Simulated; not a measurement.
The starting structures come from a database of crystals and need not be the phases stable at ambient conditions.

 Where the default PAW files enter, the runs use the earlier of the program's two default sets.

By LDA and PBEsol, the system below comes out a metal.

Given:

```
CELL_PARAMETERS angstrom
      3.96948     0.00000     0.00000
      0.00000     5.06209     0.00000
      1.98474     0.00000     3.43767
ATOMIC_POSITIONS crystal
  Si 0.33333 0.80089 0.33333
  Si 0.66667 0.19911 0.66667
  Rh 0.33333 0.32636 0.33333
  Rh 0.66667 0.67364 0.66667
  Rh 0.00000 0.00000 0.00000
```

Space group of this cell: P-3m1. The cell is taken as given; by PBEsol its mean pressure is -2.4 GPa.

The current runs along the normal of the first two printed vectors, the (100) plane. All runs by the program, plane waves and PAW, without spin-orbit coupling; the base is PBEsol.

| run | mean pressure (GPa) | G/A, both spins (10¹⁵ S/m²) |
|---|---|---|
| base | -2.4 | 0.57 |
| all lengths scaled by 0.98 | 13.4 | 0.58 |
| all lengths scaled by 1.02 | -14.1 | [?] |
| lda in place of pbesol | -7.0 | 0.57 |
| lengths across the current scaled by 0.98, ions clamped | 7.6 | 0.57 |
| lengths across the current scaled by 1.02, ions clamped | -10.4 | 0.55 |
| lengths along the current scaled by 0.97, ions clamped | 5.4 | 0.58 |
| lengths along the current scaled by 1.03, ions clamped | -8.7 | 0.55 |

Question: What belongs in the gaps?

Answer: 
- all lengths scaled by 1.02, G/A, both spins (10¹⁵ S/m²): 0.54
